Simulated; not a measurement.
The parent structure is SnSe in the rock salt structure (space group Fm-3m, No. 225; a = 6.060 Å). Axes: x, y, z lie along the cube axes.

Structures relaxed with PBE, no spin-orbit coupling, earlier PAW set.

Base:

Simulated powder pattern, Cu Kα1, λ = 1.54056 Å (kinematic, ideal powder, no thermal factors, no anomalous dispersion; the 14 strongest lines at most, above 2 %, up to 2θ = 90°):

```
2θ (°)  I/Imax (%)    hkl
------  ----------  -----
25.43          7.3  (111)
29.45          100  (200)
42.14           75  (220)
49.86          3.6  (311)
52.24           26  (222)
61.11           12  (400)
69.28           33  (420)
77.02           25  (422)
```

The change: biaxial strain −0.70 %, plane normal [111], relaxed out of plane (Cartesian); in-plane vectors clamped, the third vector and the atoms free.

Task: Where do the lines fall after the change?

Result: 
Simulated powder pattern, Cu Kα1, λ = 1.54056 Å (kinematic, ideal powder, no thermal factors, no anomalous dispersion; the 14 strongest lines at most, above 2 %, up to 2θ = 90°):

| 2θ (°) | I/Imax (%) | hkl |
|---|---|---|
| 25.58 | 5.5 | (1 1 -1) |
| 29.53 | 100 | (200) |
| 42.04 | 38 | (220) |
| 42.45 | 37 | (2 0 -2) |
| 51.86 | 6.7 | (222) |
| 52.55 | 19 | (2 2 -2) |
| 61.28 | 12 | (400) |
| 69.18 | 17 | (420) |
| 69.76 | 16 | (4 0 -2) |
| 76.54 | 6.3 | (422) |
| 77.38 | 12 | (4 2 -2) |
| 77.67 | 6.0 | (2 2 -4) |

The indices refer to the base's conventional cell; one index is shown for lines that coincide. The space group is now R-3m (No. 166).

No phonon test of stability was made. The final runs are not spin-polarised.
